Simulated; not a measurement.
## Effect of uniaxial strain ε_zz = +1.00 % on Mg2Sn

Consider Mg$_{2}$Sn (space group Fm-3m, No. 225; a = 6.747 Å; relaxed with 0.1 eV smearing). Axes: x, y, z lie along the cube axes.

Perturbation: uniaxial strain ε_zz = +1.00 %, all other strain components held at zero; the atoms relax in the strained cell.

Method: PBEsol/PAW, no SOC. k-mesh 15×15×15 (Γ-centred); smearing 0.1 eV (Fermi–Dirac).

The volume per atom rises by 0.256 Å³ (25.60 Å³ → 25.85 Å³) and the space group goes from Fm-3m (No. 225) to I4/mmm (No. 139). The energy increases by 0.6 meV/atom and the pressure (mean of the normal stresses, compression positive) goes from zero to -0.4 GPa. The PBEsol band gap stays zero, as the valence and conduction bands overlap (real Mg2Sn is a narrow-gap semiconductor, whose gap PBEsol misses), and the stress (xx, yy, zz, yz, xz, xy; compression positive) comes out as (-0.3, -0.3, -0.7, 0.0, 0.0, 0.0) GPa.

No phonon test of stability was made.
